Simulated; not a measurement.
The parent structure is YAs in the rock salt structure (space group Fm-3m, No. 225; a = 5.7481 Å; a model cell; relaxed with 0.1 eV smearing). Axes: x, y, z lie along the cube axes.

The values are results of PBEsol, no spin-orbit coupling, not measurements.

A first run, uniaxial strain ε_yy = −1.01 %, gives secant values C11 ≈ 210 GPa and C12 ≈ 24 GPa from its stress. A second run applies uniaxial stress, 3 GPa compression along z.

Problem. What does linear elasticity predict for Young's modulus in the second run, and what does the run give?

Solution. Linear elasticity: (C11 − C12)(C11 + 2 C12)/(C11 + C12) = 210 GPa. The run gives 210 GPa; any difference comes from nonlinear terms at these strains and numerical noise.

Beyond what the load breaks, stability against distortions was not tested. The final runs are not spin-polarised.
